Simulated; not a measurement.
Base system: CeO2 in the CdI2 type structure (space group P-3m1, No. 164; a = 3.567 Å, c = 4.334 Å; a hypothetical phase, not in the database extracts checked).

All numbers come from PBEsol-D3(BJ), no SOC.

For the base:

| Quantity | Result |
|---|---|
| Band gap | 2.30 eV |

It is then changed as follows: the layers are restacked (two layers a cell, second turned by 180° and shifted by a/√3 one way, start P6_3mc; a/√3 is a third of the long diagonal of a hexagonal layer's cell, and shifts in brackets are in units of the in-plane vectors) and relaxed.

Starting cell:

```yaml
crystal:
  lattice:
    - [-1.78367, -3.08941, 0.00000]
    - [-1.78367, 3.08941, 0.00000]
    - [0.00000, 0.00000, -8.66852]
  atoms:
    - { symbol: O, position: [0.66667, 0.33333, 0.00000] }
    - { symbol: Ce, position: [0.00000, 0.00000, 0.89693] }
    - { symbol: O, position: [0.33333, 0.66667, 0.79387] }
    - { symbol: O, position: [0.66667, 0.33333, 0.50000] }
    - { symbol: Ce, position: [0.33333, 0.66667, 0.39693] }
    - { symbol: O, position: [0.00000, 0.00000, 0.29387] }
```

Task: How does this affect the band gap and energy relative to the base?

Result: The band gap decreases by 0.301 eV, from 2.30 eV to 1.99 eV; the energy drops by 159 meV/atom. This is more than a change of stacking: on relaxing, the layers bond to each other (c shrinks from 8.67 to 6.64 Å, and each Ce goes from six to seven O neighbours).

No phonon test of stability was made. Seeded moments were not kept for the base. The final runs are not spin-polarised.
